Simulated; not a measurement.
**Pressure series in Ta2O5**

Base system: Ta2O5 (space group Pmmm, No. 47; a = 3.670 Å, b = 3.859 Å, c = 6.433 Å).

Cell and atoms are relaxed at each pressure.

Computed with plane-wave PAW DFT at the PBEsol level (unnamed code 420 eV), no spin-orbit coupling.

```json
[
 {"pressure (GPa)": "-2", "volume per atom (Å³/atom)": "13.146"},
 {"pressure (GPa)": "-1", "volume per atom (Å³/atom)": "13.080"},
 {"pressure (GPa)": "0", "volume per atom (Å³/atom)": "13.016"},
 {"pressure (GPa)": "0.3", "volume per atom (Å³/atom)": "12.998"},
 {"pressure (GPa)": "0.7", "volume per atom (Å³/atom)": "?"},
 {"pressure (GPa)": "1.5", "volume per atom (Å³/atom)": "12.924"},
 {"pressure (GPa)": "3", "volume per atom (Å³/atom)": "12.835"},
 {"pressure (GPa)": "5", "volume per atom (Å³/atom)": "12.722"},
 {"pressure (GPa)": "7.5", "volume per atom (Å³/atom)": "12.588"}
]
```

Fit the third-order Birch–Murnaghan form P(V) = (3B₀/2)[(V₀/V)^(7/3) − (V₀/V)^(5/3)]·[1 + (3/4)(B₀′ − 4)((V₀/V)^(2/3) − 1)] (squares taken in P) to the rows shown and predict the withheld row.

Least squares on the printed values gives V₀ = 13.016 Å³/atom, B₀ = 207 GPa, B₀′ = 4.8; this predicts 12.973 Å³/atom, and the run gives 12.973 Å³/atom, in agreement.

Load acts through the strain it causes; cell and atoms are relaxed under it. No phonon test of stability was made. Competing high-pressure phases were not computed. The base started in Pccm and relaxed to Pmmm at this level.
